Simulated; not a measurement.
Consider a (110) superlattice of 7 layers of MgO and 7 of NbN (both in the rock salt type), in-plane lattice that of MgO; the cell holds Mg7O7Nb7N7 (NbN held in this type, which need not be the stable form). NbN is a metal, and barriers are from its Fermi level to the edges of the other layer.

These are PBE (plane waves to 420 eV, PAW) values and carry that method's errors. No spin–orbit coupling; the runs are not spin-polarised. Its k-point mesh 12×9×2, Fermi–Dirac width 0.05 eV.

### Question
Predict its period and band alignment.

### Answer
* **period**: 22.14 Å
* **in-plane lattice vector**: 3.008 Å
* **strain of bulk NbN held on this lattice, in plane and along the normal**: -3.80 %, then +4.32 %
* **hole barrier (PBE)**: 3.53 eV
* **electron barrier (PBE)**: 0.93 eV
